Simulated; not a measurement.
# LaN under a change: pressure −1 GPa

Consider LaN in the rock salt structure (space group Fm-3m, No. 225; a = 5.3104 Å; a model cell).

Perturbation: a negative pressure, −1 GPa.

Computed with Kohn–Sham DFT with the PBE functional, run with PAW and 420 eV plane waves, without spin-orbit coupling. Settings: 15×15×15 k-points, 0.05 eV Fermi–Dirac smearing.

Density: 6.73 g/cm³ (base 6.78 g/cm³)
Lattice parameter a: 5.325 Å (base 5.310 Å)
Shortest interatomic distance: 2.663 Å (base 2.655 Å)
Enthalpy H = E + PV relative to the base's energy: -0.12 eV/atom
Band gap: zero (base zero)

Load acts through the strain it causes; cell and atoms are relaxed under it. Whether these cells are dynamically stable was not tested. The base started in P3_121 and relaxed to Fm-3m at this level. All final runs are without spin polarisation. Gaps under 0.05 eV, about the width of the smearing, are given as zero. The zero or small gap of LaN can change with the level of theory.
